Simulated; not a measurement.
Response to strain in TiO2

The reference is TiO2 in the rutile structure (space group P4_2/mnm, No. 136; a = 4.5481 Å, c = 2.9171 Å).

Strains are applied to the cell and any free atomic positions relax.

Calculations: Kohn–Sham DFT with the LDA functional, run with PAW and 420 eV plane waves, scalar-relativistic without spin-orbit coupling.

Candidates:
(a) isotropic strain +3.00 %
(b) isotropic strain +2.40 %
(c) isotropic strain +1.80 %
(d) isotropic strain +0.60 %
(e) isotropic strain +1.20 %

Notes on the quantities. energy relative to the base: free energy F.

Task: Order them by energy relative to the base, highest first.

Result: (a) isotropic strain +3.00 % (+57 meV/atom), (b) isotropic strain +2.40 % (+38 meV/atom), (c) isotropic strain +1.80 % (+22 meV/atom), (e) isotropic strain +1.20 % (+9.8 meV/atom), (d) isotropic strain +0.60 % (+2.5 meV/atom)

No phonon test of stability was made. The final runs are not spin-polarised.
